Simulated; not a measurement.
CO on monolayer 1H MoS2, one in a 3x3 cell, started at the site 'bridge S-S (span 3.2 Å)'

Host crystal: monolayer 1H MoS2, with a band gap (PBE, scalar-relativistic without spin-orbit coupling).

Computed with r2SCAN, at the PBE geometry (plane waves to 500 eV, PAW).

Set-up: 29 atoms; mesh 2x2x1; 0.01 eV smearing; dipole correction on; single point; no symmetry held, on the structure that PBE left; no spin, no spin-orbit, no U, no dispersion correction. At the end no host atom lies within bonding distance. In PBE it is, or lies within 0.03 eV of, the lowest of the starts that converged; the order may differ at this level.

| Quantity | Value |
|---|---|
| adsorption energy against CO(g) at the same level | -0.016 eV |
| change of the step from the bottom to the top vacuum level, against the clean slab | -0.032 eV |
| height of the binding atom over the mean of the host atoms within 0.3 Å of the top one | 3.754 Å |
| nearest host atoms of the binding atom | S at 4.12 Å, S at 4.12 Å, S at 4.34 Å |
| note | in the relaxation the adsorbate left its starting site by 0.6 Å |
| cost | very roughly 2.2 core-minutes |

A negative adsorption energy means that the adsorbate is more stable on the surface than in its reference.
